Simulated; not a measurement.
## SiO₂: O → C

Consider SiO2 (space group P4_12_12, No. 92; a = 5.031 Å, c = 7.014 Å).

Now apply this change: C takes the place of O on all its sites; the structure is relaxed again.

Computed with PBEsol (PAW; 420 eV plane waves; spin-orbit coupling left out). Settings: 5×5×5 k-points (base: 5×5×4), 0.05 eV Fermi–Dirac smearing.

The volume per atom increases by 4.16 Å³, from 14.79 Å³ to 18.95 Å³ and the density falls by 0.73 g/cm³ to 1.52 g/cm³. The lattice parameter a rises by 1.067 Å to 6.098 Å and the c/a ratio drops by 0.391 to 1.003. The carbon atoms pair up, with C–C bonds of 1.36 Å, so the bonding is no longer that of the SiO2 framework, where each O only bridges two Si. The space group remains P4_12_12 (No. 92) and the band gap falls by 4.84 eV to 0.73 eV. The gap character becomes indirect, Γ → M (base: direct at Γ) and the smallest direct gap decreases by 4.82 eV, from 5.57 eV to 0.76 eV. The width of the top valence band grows by 1.52 eV, from 0.63 eV to 2.16 eV and the hole mass (principal values) changes from 1.9, 2.3, 2.3 mₑ to 0.28, 0.29, 1.3 mₑ. The valence-band top at Γ (three highest levels, from the VBM) becomes 0.00, -1.86, -2.07 eV (base: 0.00, -0.28, -0.28 eV).

Masses are band curvatures over ±0.01 Å⁻¹ around the edge. A substituted structure can be a hypothetical phase: it was relaxed in the symmetry of its start and not tested for stability.
